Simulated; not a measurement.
Given:

End structure of a slab of composition AlN (6 atoms a cell, 4.3 Å from the lowest to the highest atom), a constructed model, named by its composition alone, at the in-plane lattice given:

```xyz
6
Lattice="3.2424 0.0000 0.0000 -1.6212 2.8080 0.0000 0.0000 0.0000 21.5000" Properties=species:S:1:pos:R:3 pbc="T T T"
Al     0.0000     1.8720     8.0890
N      1.6212     0.9360     7.9955
N      0.0000     1.8720    10.1698
Al     1.6212     0.9360    10.1701
Al     0.0000     1.8720    12.2513
N      1.6212     0.9360    12.3443
```

Set-up: 6 atoms; mesh 6x6x1; 0.025 eV smearing; dipole correction on; single point; on the structure that PBE left; no spin, no spin-orbit, no U.

Problem. Estimate the highest filled level below the top vacuum level that HSE06, at the PBE geometry returns for this input.

Solution. 6.21 eV

Problem. What gap of the slab on its k-mesh does HSE06, at the PBE geometry give?

Solution. 4.64 eV
